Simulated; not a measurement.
Consider a (110) superlattice of 10 layers of GaAs and 6 of ZnSe (both in the zinc blende type), in-plane lattice that of InP; the cell holds Ga10As10Zn6Se6.

These are PBE (plane waves to 420 eV, PAW) values and carry that method's errors. Spin–orbit coupling is left out; PBE gaps are too small against experiment. Its k-point mesh 7×5×1, Fermi–Dirac width 0.01 eV.

### Question
Predict its period and gap.

### Answer
* **period**: 31.90 Å
* **in-plane lattice vector**: 4.215 Å
* **strain of bulk GaAs held on this lattice, in plane and along the normal**: +3.74 and +3.66 %, then -1.51 %
* **strain of bulk ZnSe held on this lattice, in plane and along the normal**: +3.97 and +3.89 %, then -2.37 %
* **PBE gap of the superlattice over the mesh and listed points off it**: none (the bands overlap, by about 0.01 eV on the mesh alone)
